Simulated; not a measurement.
## CdSn2O (model structure, started from the BC2N type, R3m, No. 160, 4 atoms in the cell)

Method: r²SCAN (plane waves, PAW).

Numerical settings: plane-wave cutoff 560 eV, 18×18×18 k mesh, Fermi–Dirac smearing 0.05 eV, scalar-relativistic PAW data made under PBE.

Cell (relaxed at this level):

```
CELL_PARAMETERS angstrom
      1.95601     1.12930     7.25539
     -1.95601     1.12930     7.25539
      0.00000    -2.25860     7.25539
ATOMIC_POSITIONS crystal
  Cd 0.97053 0.97053 0.97053
  O  0.86598 0.86598 0.86598
  Sn 0.52500 0.52500 0.52500
  Sn 0.38845 0.38845 0.38845
```

```json
{
 "band_gap": "none"
}
```

Note: the relaxation could raise the start's symmetry but not lower it, so the cell can be a saddle point.

Spin–orbit coupling is not included; it can open a gap where bands touch, and shift volumes and moduli.

A model structure was made by putting elements into a prototype or built by hand; it is no filed structure, need not be a known phase, and can be a saddle point held by its symmetry.
